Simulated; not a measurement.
**ZnCu2SnS4: response to strain**

The parent structure is ZnCu2SnS4 (space group I-4, No. 82).

```
ZnCu2SnS4
1.0
   -2.73414     2.73414     5.46751
    2.73414    -2.73414     5.46751
    2.73414     2.73414    -5.46751
Cu Zn Sn S
2 1 1 4
Direct
  0.00000   0.00000   0.00000
  0.75000   0.25000   0.50000
  0.25000   0.75000   0.50000
  0.50000   0.50000   0.00000
  0.37106   0.89568   0.00795
  0.10432   0.11226   0.47538
  0.88774   0.36311   0.99205
  0.63689   0.62894   0.52462
```

Strains are applied to the cell and any free atomic positions relax.

Computed with PBE, scalar-relativistic without spin-orbit coupling.

Notes on the quantities. energy relative to the base: free energy F.

| isotropic strain (%) | energy relative to the base (meV/atom) |
|---|---|
| 0 | 0.0 |
| 0.75 | 2.1 |
| 1.5 | 8.3 |
| 2.25 | ? |
| 3 | 31.3 |

Problem. Fit ΔE = Aε² + Bε³ (ε in %) to the rows shown and predict the withheld row.

Solution. Least squares on the printed values gives A = 3.89 and B = -0.14 meV/atom (largest residual 0.0 meV/atom); this predicts 18.1 meV/atom, and the run gives 18.1 meV/atom, in agreement.

Whether these cells are dynamically stable was not tested. All final runs are without spin polarisation.
